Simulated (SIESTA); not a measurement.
A self-consistent single point of MoWSe4 (P-3m1, 12 atoms in the cell) with SIESTA. The cell holds a hypothetical stack of four layers, two of MoSe2 between two of WSe2, with vacuum between the stack and its periodic images.

Method of the run: GGA PBEsol, numerical atomic orbitals DZP, PseudoDojo PBEsol standard norm-conserving potentials (rewritten from UPF to PSML) run with SIESTA 5.4.2.

```
MoWSe4
1.0
    3.32326     0.00000     0.00000
   -1.66163     2.87803     0.00000
    0.00000     0.00000    37.84523
Mo W Se
2 2 8
Direct
  0.33333   0.66667   0.09393
  0.66667   0.33333   0.90607
  0.33333   0.66667   0.71819
  0.66667   0.33333   0.28181
  0.33333   0.66667   0.95036
  0.66667   0.33333   0.04964
  0.33333   0.66667   0.32630
  0.66667   0.33333   0.67370
  0.66667   0.33333   0.76270
  0.33333   0.66667   0.23730
  0.66667   0.33333   0.13821
  0.33333   0.66667   0.86179
```

Reference input (self-consistent single point, DFT, GGA PBEsol, numerical atomic orbitals DZP, PseudoDojo PBEsol standard norm-conserving potentials (rewritten from UPF to PSML)): XC.functional = GGA; XC.authors = PBEsol; potentials = PseudoDojo PBEsol standard; PAO.BasisSize = DZP; PAO.EnergyShift = 0.01 Ry; MeshCutoff = 400 Ry; kgrid.MonkhorstPack = 11 11 1; OccupationFunction = FD; ElectronicTemperature = 10 K; MaxSCFIterations = 150; SCF.Mixer.Method = Broyden; SCF.Mixer.Weight = 0.2. This run's input differs from it in these lines:

```diff
@@ -39,4 +39,4 @@
 %block kgrid.MonkhorstPack
-   11   0   0  0.0
-    0  11   0  0.0
+    9   0   0  0.0
+    0   9   0  0.0
     0   0   1  0.0
```

Output, abridged:

```
        iscf     Eharris(eV)        E_KS(eV)     FreeEng(eV)     dDmax    Ef(eV) dHmax(eV)
   scf:    1   -34177.963127   -34264.641630   -34264.641630  1.559804 -2.145154 24.555087
   scf:    2   -34290.212766   -34303.401515   -34303.401515  0.565829 -3.908786  5.746428
   scf:    3   -34306.189653   -34306.096864   -34306.096864  0.169914 -3.771788  2.289831
   scf:    4   -34306.692988   -34306.436298   -34306.436298  0.043688 -3.037571  1.247810
   scf:    5   -34306.785960   -34306.665633   -34306.665633  0.085909 -3.628329  1.035728
   [... 5 lines left out ...]
   scf:   11   -34306.696571   -34306.696538   -34306.696538  0.000579 -3.708175  0.008940
   scf:   12   -34306.696551   -34306.696545   -34306.696545  0.000280 -3.706932  0.003990
   scf:   13   -34306.696547   -34306.696546   -34306.696546  0.000154 -3.706011  0.002066
   scf:   14   -34306.696547   -34306.696547   -34306.696547  0.000069 -3.705846  0.000999
SCF Convergence by DM+H criterion
max |DM_out - DM_in|         :     0.0000690578
max |H_out - H_in|      (eV) :     0.0009986589
SCF cycle converged after 14 iterations

Using DM_out to compute the final energy and forces

siesta: E_KS(eV) =           -34306.6965

siesta: E_KS - E_eggbox =    -34306.6965

siesta: Atomic forces (eV/Ang):
     1    0.000179   -0.000102   -0.002889
     2   -0.000179    0.000102    0.002889
     3    0.000177   -0.000101    0.032129
     4   -0.000177    0.000101   -0.032128
     5    0.000091   -0.000052    0.362694
     6   -0.000091    0.000052   -0.362694
     7    0.000091   -0.000051    0.245417
     8   -0.000091    0.000052   -0.245418
     9   -0.000090    0.000052    0.455550
    10    0.000090   -0.000052   -0.455550
    11   -0.000092    0.000052    0.385094
   [... lines left out ...]
siesta: FreeEng =    -34306.696547
   [... lines left out ...]
siesta:     0.010025    0.000186    0.000000
siesta:     0.000186    0.010240   -0.000000
siesta:     0.000000   -0.000000    0.000972

siesta: Cell volume =        361.968255 Ang**3

siesta: Pressure (static):
siesta:                Solid            Molecule  Units
siesta:          -0.00007710         -0.00016002  Ry/Bohr**3
siesta:          -0.00707881         -0.01469215  eV/Ang**3
siesta:         -11.34149737        -23.53941307  kBar
```

The run converged in 14 iterations. Against the reference run the free energy is nearly the same (within 1 meV/atom), the pressure (averaged over the whole cell, vacuum included) stays at -1.13 GPa, the largest force hardly changes (0.455 to 0.456 eV/Å) and the gap on the mesh goes from 1.350 to 1.226 eV. That change comes from which k-points are sampled: the 9 × 9 mesh contains the K point, and the 11 × 11 mesh misses it. The denser mesh's larger gap is therefore not the better converged one.

The starting cell comes from a database of computed structures (which also holds hypothetical and non-ambient phases and stackings), without a prior relaxation at this level. Spin-orbit coupling is off. Values carry the incompleteness of an atom-centred basis.

Cost on one core of a shared machine: roughly 90 s.
